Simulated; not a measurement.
Effective masses and thermopower of InP (Imm2)

Consider the following.

```
CELL_PARAMETERS angstrom
      0.14373     3.08787     2.76111
      3.08787     0.14373     2.76111
      3.23160     3.23160     0.00000
ATOMIC_POSITIONS crystal
  In 0.00798 0.00798 0.99202
  P  0.24202 0.24202 0.25798
```

The numbers are results of r2SCAN with spin-orbit coupling, rigid bands (plane waves, PAW), not measurements. Condition of this run: uniaxial stress along [110] of -7 GPa (compression positive) (the target of the relaxation). How the cell was made: cell and atoms relaxed with PBEsol, then loaded as said.

```yaml
band_gap: 0.59 eV
electron conductivity mass (300 K, dilute): 0.087 (x), 0.087 (y), 0.063 (z) mₑ
hole conductivity mass (300 K, dilute): 0.53 (x), 0.53 (y), 0.24 (z) mₑ
effective density of states N_c (300 K): 5.1e17 cm⁻³
effective density of states N_v (300 K): 7.9e18 cm⁻³
density_of_states_mass_electrons: 0.074 mₑ
density_of_states_mass_holes: 0.46 mₑ
Seebeck coefficient, n-type 1e19 cm⁻³, 300 K: -56 μV/K
best n-type power factor at 300 K for τ = 10 fs (best of x, y and z; densities from 1e16 to 1e21 cm⁻³ tried, whether or not they can be reached): 9.6 μW/(cm·K²) at 3e20 cm⁻³
Seebeck coefficient, p-type 1e19 cm⁻³, 300 K: 231 μV/K
best p-type power factor at 300 K for τ = 10 fs (best of x, y and z; densities from 1e16 to 1e21 cm⁻³ tried, whether or not they can be reached): 10.1 μW/(cm·K²) at 3e20 cm⁻³
```

Rigid bands; masses and Seebeck coefficients take one relaxation time τ for all states and one kind of carrier; polarons and phonon drag are left out. x, y and z are the Cartesian axes of the cell above. The stress axis [110] lies between x and y, so these two aren't principal axes, and the power factor along [110] may be higher or lower than those given. Geometry: cell and atoms relaxed with PBEsol.
